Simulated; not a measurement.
Band gap of LaLuO3 (model structure, started from the cubic perovskite type, Pm-3m, No. 221, 5 atoms in the cell) at several levels of theory

No measured value is used here.

| level (code) | value (eV) |
|---|---|
| LDA | 1.46 |
| PBEsol | 1.43 |
| PBEsol+SOC | 1.17 (direct) |
| dielectric-dependent PBEsol hybrid | 3.03 |
| HSE06 | 3.13 |
| HSE06+SOC | 2.99 (direct) |
| PBE0 | 3.86 |

Computed values are for a static lattice. Levels without +SOC have no spin–orbit coupling; where heavier elements are present it shifts gaps, mostly down, and can invert bands.  The dielectric-dependent PBEsol hybrid took an exact-exchange fraction of 0.169 (1/ε∞ as computed). Values are at the PBEsol cell. Cutoffs and k meshes differ between the levels. The program's density-functional and Hartree–Fock values are scalar-relativistic unless marked +SOC, with PAW data made under PBE.

A model structure was made by putting elements into a prototype or built by hand; it is no filed structure, need not be a known phase, and can be a saddle point held by its symmetry.

The program is an electronic-structure code.
